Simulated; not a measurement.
Start from PtS (space group P4_2/mmc, No. 131; a = 3.4750 Å, c = 6.0674 Å).

Modification: every lattice vector is stretched by 0.86 %; the atoms relax in the strained cell.

Levels (PAW): PBEsol (420 eV, spin-orbit coupling left out); r2SCAN (500 eV, scalar-relativistic without spin-orbit coupling); HSE06 (420 eV, spin-orbit coupling left out).

At the geometry relaxed with PBEsol, these levels gave the following band gaps, in shuffled order: (a) 0.76 eV, (b) 0.40 eV, (c) 1.73 eV.

Problem. Match each gap to its level.

Solution. (a) r2SCAN; (b) PBEsol; (c) HSE06.

Single points use the geometry relaxed with PBEsol. HSE06 was sampled on its mesh, a few special points and the semilocal edge points, so its gap is an upper bound. With Pt present, leaving out spin-orbit coupling can change the band edges. No phonon test of stability was made.
